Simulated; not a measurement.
This concerns the formation energy of BeC2 (P4₂/mnm) from the elements. Reaction: 2 C (graphite) + Be (hcp) → BeC2 (P4₂/mnm). A negative value means that the right-hand side lies lower. The value is per atom of the solid.

BeC2 (P4₂/mnm), 6 atoms in the cell; this is a structure built by hand that this text hasn't matched to a measured one, k-point mesh 8×8×8 on the run's own vectors.
```
CELL_PARAMETERS angstrom
      3.35067     0.00000     0.00000
      0.00000     3.35067     0.00000
      0.00000     0.00000     4.95806
ATOMIC_POSITIONS crystal
  Be 0.50000 0.50000 0.00000
  Be 0.00000 0.00000 0.50000
  C  0.86769 0.86769 0.00000
  C  0.13231 0.13231 0.00000
  C  0.63231 0.36769 0.50000
  C  0.36769 0.63231 0.50000
```

C (graphite, P6₃/mmc), 4 atoms in the cell, k-point mesh 18×18×6 on the run's own vectors. Conventional cell: a = b = 2.4650 Å, c = 6.7419 Å, α = β = 90.00°, γ = 120.00°.

Be (hcp, P6₃/mmc), 2 atoms in the cell, k-point mesh 30×30×16 on the run's own vectors. Conventional cell: a = b = 2.2158 Å, c = 3.4965 Å, α = β = 90.00°, γ = 120.00°.

Plane-wave PAW calculations with the program, its default PAW set, cutoff 420 eV, 500 eV for r2SCAN. The structures are at rest with PBE+D3(BJ); other levels are single points on them. HSE06 runs on coarser k-point meshes, mended by the PBE difference between the two meshes. Some cells are metallic or hold partly filled levels, where a hybrid on a coarse mesh is less sure. Neutral cells; Fermi-Dirac smearing of at most 0.10 eV in the solids, energies taken to zero width. The lattices are those relaxed with PBE+D3(BJ), so at other levels the solids can be strained, which adds to the spread. A dispersion term (D3(BJ), or D4 for r2SCAN) was computed beside these levels and is taken off wherever the name lacks it. Static lattices, no vibrational contributions. Cells are local rest points, mostly with their start's symmetry.

Q: What value does r2SCAN+D4 give?

A: 0.77 eV/atom, for 2 C (graphite) + Be (hcp) → BeC2 (P4₂/mnm).

Q: How does the value move with the functional?

A: 
```
Method      value (eV/atom)  less r2SCAN+D4
----------  ---------------  --------------
PBE+D3(BJ)             0.85            0.08
r2SCAN                 0.79            0.02
HSE06                  0.84            0.07
```

The levels span 0.08 eV/atom, from r2SCAN+D4 (0.77) to PBE+D3(BJ) (0.85).
